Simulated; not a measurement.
Cell and atoms of amorphous C91 on fcc Cu (111): The frame is taken from a snapshot of dynamics held at 300 K (mean kinetic temperature of the stretch 317 K), run with the CHGNet potential and a short-range wall. The film was packed at a set density and make-up, and crystal atoms are held in the hot stages. The stretch lasted under a few ps.

```
Cu48C91
1.0
    7.70039     0.00000     0.00000
    0.00000     8.89165     0.00000
    0.00000     0.00000    19.01534
Cu C
48 91
Direct
  0.98903   0.16015   0.02154
  0.15405   0.41013   0.02178
  0.98627   0.66553   0.01380
  0.17248   0.92353   0.02292
  0.32036   0.18705   0.01986
  0.50496   0.43340   0.02260
  0.30280   0.66837   0.02334
  0.49793   0.91270   0.02397
  0.64341   0.17468   0.03257
  0.82554   0.40316   0.02022
  0.68606   0.67596   0.00847
  0.81480   0.93444   0.00236
  0.16686   0.09111   0.12968
  0.00935   0.32563   0.12842
  0.15579   0.60115   0.12542
  0.99868   0.85547   0.13159
  0.48974   0.09707   0.13259
  0.33756   0.33778   0.12670
  0.52716   0.60252   0.11887
  0.35977   0.84231   0.13589
  0.83535   0.09249   0.12699
  0.66062   0.34611   0.12627
  0.83862   0.57301   0.11657
  0.68258   0.84180   0.12286
  0.01243   0.00750   0.24110
  0.18716   0.25428   0.24242
  0.01120   0.51228   0.23617
  0.16942   0.75890   0.23282
  0.33204   0.98599   0.24491
  0.52528   0.25498   0.23171
  0.33667   0.51401   0.23194
  0.51199   0.74586   0.23979
  0.67775   0.99341   0.23209
  0.84869   0.24397   0.24235
  0.67568   0.52028   0.22872
  0.85366   0.76114   0.23600
  0.01846   0.16629   0.35495
  0.18445   0.43727   0.33516
  0.04539   0.67271   0.34701
  0.20703   0.91909   0.35604
  0.37503   0.15176   0.33719
  0.52219   0.42319   0.32689
  0.36256   0.66403   0.36464
  0.54320   0.90887   0.34669
  0.69565   0.17377   0.35115
  0.85639   0.43731   0.34133
  0.69853   0.67644   0.34353
  0.84091   0.92647   0.34703
  0.98308   0.79817   0.71525
  0.81031   0.38581   0.47293
  0.21163   0.36541   0.42896
  0.11729   0.16014   0.86937
  0.15039   0.86068   0.70976
  0.52972   0.57744   0.94163
  0.90117   0.11068   0.69949
  0.62428   0.48443   0.89504
  0.71527   0.13287   0.58192
  0.36124   0.93988   0.93915
  0.69793   0.11774   0.89274
  0.27376   0.87326   0.88824
  0.85752   0.67473   0.92300
  0.23598   0.28360   0.62729
  0.29501   0.18067   0.88507
  0.00983   0.76274   0.43557
  0.84778   0.05766   0.92110
  0.46316   0.21970   0.44510
  0.30363   0.71442   0.86425
  0.67040   0.49117   0.70285
  0.55528   0.08689   0.47192
  0.02104   0.03096   0.89726
  0.74501   0.10632   0.50546
  0.92819   0.64581   0.69133
  0.29557   0.23711   0.70146
  0.09600   0.88924   0.90068
  0.56996   0.11185   0.94503
  0.56260   0.35302   0.87047
  0.27618   0.42602   0.82248
  0.44978   0.29437   0.72804
  0.56922   0.19531   0.76283
  0.54581   0.20356   0.60138
  0.96323   0.90801   0.45221
  0.87657   0.30226   0.82577
  0.36047   0.16767   0.58916
  0.51184   0.78038   0.75712
  0.95224   0.49248   0.47202
  0.63274   0.58663   0.50199
  0.08157   0.03111   0.43247
  0.76178   0.01034   0.73238
  0.16815   0.12871   0.48524
  0.69992   0.83651   0.51928
  0.21332   0.11155   0.72862
  0.74489   0.39745   0.65219
  0.76192   0.61892   0.71953
  0.80310   0.53512   0.88832
  0.96468   0.98955   0.57528
  0.01635   0.54280   0.65136
  0.37541   0.63474   0.92665
  0.39809   0.67292   0.79598
  0.03061   0.13324   0.74345
  0.19143   0.56994   0.62389
  0.02060   0.20961   0.80686
  0.81779   0.86915   0.73862
  0.92518   0.40822   0.63385
  0.03304   0.25014   0.51501
  0.89242   0.12561   0.61730
  0.27619   0.96265   0.73637
  0.27000   0.71491   0.61142
  0.52208   0.86159   0.53927
  0.28567   0.04700   0.54456
  0.28789   0.44086   0.61217
  0.38870   0.52732   0.78092
  0.67808   0.24528   0.82979
  0.00213   0.74730   0.88962
  0.10927   0.50101   0.84150
  0.39408   0.09080   0.93325
  0.68518   0.75473   0.74757
  0.08845   0.39387   0.48242
  0.02457   0.26659   0.60315
  0.49999   0.44630   0.73349
  0.50951   0.59428   0.55622
  0.65099   0.44799   0.46160
  0.75405   0.69561   0.49910
  0.92622   0.43971   0.85324
  0.50342   0.38430   0.43516
  0.12981   0.65349   0.85875
  0.42371   0.72824   0.56703
  0.58181   0.04897   0.74250
  0.37143   0.31770   0.86504
  0.28420   0.21208   0.43759
  0.85304   0.23336   0.48270
  0.19270   0.84781   0.63373
  0.59082   0.35600   0.60933
  0.45537   0.93663   0.75184
  0.46314   0.46300   0.58891
  0.35117   0.46676   0.41120
  0.45008   0.98809   0.50760
  0.84744   0.95529   0.51318
  0.13707   0.95136   0.58014
  0.92040   0.65056   0.46806
```

Calculation: PBE, scalar-relativistic without spin-orbit coupling (plane waves to 420 eV, PAW). Sampling: a 2×2×1 Γ-centred mesh; Fermi-Dirac width 0.1 eV; no spin polarisation.

**Question.** What static pressure (without the ions' kinetic part) does the frame have on this sampling and cutoff?

**Answer.** 87.9 kbar

**Question.** Give the DFT forces beside those of the CHGNet potential, and the mean absolute difference of the components.

**Answer.** 
```tsv
atom	Fx	Fy	Fz	Fx CHGNet	Fy CHGNet	Fz CHGNet
Cu1	0.07	0.15	-0.46	0.11	0.36	-0.41
Cu2	-0.15	0.75	0.03	-0.20	0.64	0.00
Cu3	0.93	0.30	0.42	0.81	0.12	0.38
Cu4	-0.25	-0.20	0.45	-0.40	-0.23	0.51
Cu5	-0.29	0.05	1.10	-0.23	0.06	0.75
Cu6	-0.52	-0.23	-0.22	-0.55	-0.30	-0.24
Cu7	0.51	-0.01	-0.01	0.42	0.11	-0.54
Cu8	0.20	-0.32	0.08	0.06	-0.27	-0.01
Cu9	0.62	0.07	0.13	0.66	0.09	-0.15
Cu10	0.60	0.07	-0.32	0.55	-0.03	-0.35
Cu11	-0.48	0.62	0.00	-0.77	0.35	-0.21
Cu12	-0.04	-0.62	1.09	0.16	-0.44	0.35
Cu13	0.32	-0.28	0.24	0.26	-0.21	0.16
Cu14	-0.36	0.66	0.38	-0.28	0.53	0.44
Cu15	0.20	-0.37	0.33	0.17	-0.34	0.15
Cu16	0.30	-0.53	-0.93	0.31	-0.46	-0.83
Cu17	0.07	-0.86	0.39	0.00	-0.71	0.21
Cu18	-0.18	0.66	0.24	-0.19	0.61	0.22
Cu19	-0.96	0.21	0.77	-0.87	0.09	0.63
Cu20	-0.67	-0.26	-0.59	-0.64	-0.19	-0.49
Cu21	-0.30	-0.04	0.50	-0.28	-0.03	0.46
Cu22	0.59	-0.23	0.69	0.47	-0.19	0.66
Cu23	0.42	0.73	1.08	0.37	0.60	0.86
Cu24	0.07	-0.04	0.06	0.10	-0.06	-0.11
Cu25	-0.05	0.05	-0.03	-0.05	0.14	0.14
Cu26	-0.21	-0.17	-0.74	-0.15	-0.18	-0.50
Cu27	-0.28	-0.30	-0.57	-0.34	-0.20	-0.56
Cu28	0.37	-0.24	0.52	0.35	-0.26	0.49
Cu29	0.68	0.49	-0.85	0.62	0.42	-0.69
Cu30	-0.31	-0.22	0.35	-0.21	-0.20	0.34
Cu31	0.28	0.00	-0.88	0.29	0.05	-0.66
Cu32	-0.15	0.39	0.28	-0.13	0.30	0.14
Cu33	-0.16	0.48	0.49	-0.20	0.35	0.38
Cu34	0.08	0.59	-0.18	0.09	0.52	-0.16
Cu35	0.62	-0.57	0.01	0.54	-0.47	0.05
Cu36	-0.39	-0.37	0.07	-0.41	-0.33	0.04
Cu37	0.08	0.20	-0.56	0.04	0.13	-0.41
Cu38	-0.65	-0.62	-1.39	-0.70	-0.53	-1.24
Cu39	-0.50	0.58	-1.05	-0.49	0.62	-0.65
Cu40	-0.07	-0.35	0.06	-0.22	-0.13	0.35
Cu41	-0.15	0.29	0.50	-0.04	0.34	0.35
Cu42	0.38	0.17	0.43	0.24	0.16	0.09
Cu43	0.28	0.54	-0.16	0.54	0.50	-0.18
Cu44	-1.17	0.25	0.11	-1.12	0.17	-0.02
Cu45	-0.20	-0.14	-0.51	-0.12	-0.03	-0.29
Cu46	-0.20	-0.57	-0.21	-0.24	-0.64	-0.17
Cu47	-0.12	-0.37	-0.20	-0.10	-0.32	-0.18
Cu48	0.99	-0.13	0.01	0.84	-0.13	-0.10
C49	-1.13	0.23	0.37	-0.03	0.52	0.39
C50	0.22	0.05	-0.14	0.04	-0.08	-0.54
C51	0.63	-1.04	2.15	0.39	-0.30	1.50
C52	0.99	-1.57	-0.38	0.65	-0.44	0.05
C53	-1.35	-1.59	-1.59	-0.57	-1.60	-1.39
C54	-1.50	-0.26	-0.75	-0.53	0.06	0.45
C55	-4.75	-1.51	-2.13	-3.01	-0.75	-0.58
C56	2.83	1.01	0.82	1.97	0.47	-0.21
C57	-1.13	1.41	0.61	-0.97	0.25	0.33
C58	2.86	0.40	2.61	0.62	-0.87	1.71
C59	1.16	1.38	-0.70	-0.06	0.43	0.59
C60	-1.30	-3.40	-2.46	-0.59	-1.84	-1.52
C61	-0.79	0.09	-1.36	0.27	-0.32	-0.91
C62	-1.24	-0.90	-0.17	-1.57	-0.84	-0.96
C63	-0.60	1.70	0.17	-0.40	0.91	-0.77
C64	1.06	0.49	-0.72	0.46	0.05	-0.43
C65	0.93	-0.56	-0.93	0.80	-0.31	-0.56
C66	1.24	0.06	-0.38	0.52	-0.10	-0.21
C67	0.67	0.09	-0.83	0.33	0.17	-1.04
C68	-1.45	-0.24	1.91	-1.01	-0.31	1.20
C69	1.88	2.75	-0.46	1.51	2.04	0.10
C70	-0.72	2.64	0.33	-0.06	0.94	0.08
C71	-1.92	-1.31	-0.47	-1.63	-0.58	-0.83
C72	0.08	2.37	1.04	0.52	2.19	1.15
C73	-0.22	0.65	-1.10	0.00	-0.40	0.00
C74	-1.73	-0.37	-0.84	-1.68	-0.21	-0.28
C75	-0.03	-0.52	-0.13	1.04	0.52	-0.74
C76	-1.24	-1.97	-1.93	-0.38	-1.63	-1.37
C77	-0.72	0.66	1.31	-1.22	0.86	1.06
C78	2.18	-2.13	1.54	1.33	-0.50	0.76
C79	-0.70	3.50	0.68	-0.51	1.41	0.72
C80	-0.69	-1.02	-1.08	0.58	0.29	-0.26
C81	0.52	3.32	0.63	0.64	2.04	0.20
C82	-1.32	-0.56	-0.01	-1.01	-0.33	-0.22
C83	0.95	1.12	1.05	0.91	1.25	1.05
C84	-1.53	1.31	1.89	-1.16	0.50	1.27
C85	-1.57	0.03	1.07	-0.73	-1.22	0.67
C86	-0.52	-2.20	-0.28	-0.74	-1.63	-0.52
C87	-0.67	-2.03	-0.02	-0.61	-1.14	-0.13
C88	-0.09	2.51	-0.71	0.95	1.65	-0.87
C89	-0.12	-0.17	0.26	0.14	-0.68	0.59
C90	1.59	0.27	0.83	0.99	0.62	0.35
C91	0.50	-1.60	-0.18	0.74	-0.91	-0.33
C92	0.24	0.51	-1.50	-0.17	0.54	-1.19
C93	-0.41	0.91	0.69	-0.80	0.38	0.24
C94	0.74	-0.35	0.32	0.54	0.38	0.29
C95	-1.98	0.87	0.54	0.64	0.32	-0.03
C96	0.82	-0.88	-0.36	0.41	-0.54	-0.65
C97	0.26	0.59	1.28	-0.29	0.22	1.06
C98	0.80	3.08	-0.39	0.67	2.18	0.13
C99	1.97	0.61	-0.18	0.78	0.36	-0.50
C100	-0.53	0.06	0.52	0.03	-0.40	0.07
C101	-1.61	0.03	1.72	-0.98	0.68	1.22
C102	-0.05	-3.02	0.41	-0.15	-1.87	-0.04
C103	0.49	-1.19	-0.61	0.77	-1.13	-0.26
C104	0.81	-0.40	0.63	0.24	-0.08	0.56
C105	1.34	-0.51	2.14	0.58	0.30	1.50
C106	-0.25	2.83	1.99	-0.18	1.10	0.63
C107	1.28	-0.36	-1.47	0.92	0.44	-1.01
C108	0.17	-1.52	-0.32	0.23	-1.32	-0.17
C109	-1.59	0.40	-2.53	-1.00	0.78	-1.86
C110	1.88	0.18	-1.39	0.99	0.32	-0.87
C111	0.75	-2.36	-0.89	0.18	-1.52	-0.22
C112	1.05	-0.33	0.27	0.72	0.13	0.64
C113	0.49	-0.80	1.08	0.12	-0.49	0.37
C114	-1.37	-0.40	0.88	-0.77	-0.22	0.76
C115	-2.01	2.16	-2.15	-0.84	1.50	-0.71
C116	2.28	-0.85	-0.85	1.29	-0.84	-0.34
C117	2.04	-0.45	-1.75	1.22	0.04	-1.23
C118	-0.42	0.96	-1.71	-0.17	0.35	-0.69
C119	1.08	2.57	-0.40	0.77	1.03	-0.68
C120	-0.31	0.55	-1.32	-0.20	1.03	-0.62
C121	-0.89	2.28	1.23	-0.46	2.11	1.16
C122	1.47	0.35	-0.30	0.85	0.18	-0.41
C123	1.51	1.59	-0.26	1.15	0.47	-0.13
C124	-1.07	-1.98	-0.65	-0.39	-1.35	-0.01
C125	-1.81	-2.25	-0.91	-0.97	-1.65	-0.21
C126	-0.03	1.35	0.68	-0.32	0.59	0.30
C127	1.90	-2.73	0.17	0.78	-0.71	0.22
C128	0.11	1.60	-1.78	-0.02	1.19	-0.58
C129	-0.65	1.99	0.84	-0.18	1.33	0.23
C130	1.29	0.65	0.55	1.39	0.20	0.73
C131	-0.80	-0.47	0.63	-0.13	-0.12	0.70
C132	0.67	-2.67	0.24	0.35	-1.64	-0.33
C133	-0.25	-2.04	-1.52	-0.45	-1.58	-0.78
C134	-1.77	-1.14	1.12	-1.24	-1.42	1.36
C135	1.71	1.08	1.03	1.27	-0.51	0.90
C136	-1.49	-1.36	2.30	-1.49	-0.65	1.44
C137	-0.93	-0.71	-0.79	-1.26	-0.50	-0.53
C138	3.13	-0.57	1.00	0.34	0.01	0.11
C139	-1.23	-1.19	1.23	-0.80	-0.21	0.93
```
(forces in eV/Å)
Mean absolute difference 0.408 eV/Å against an r.m.s. DFT component of 1.13 eV/Å.
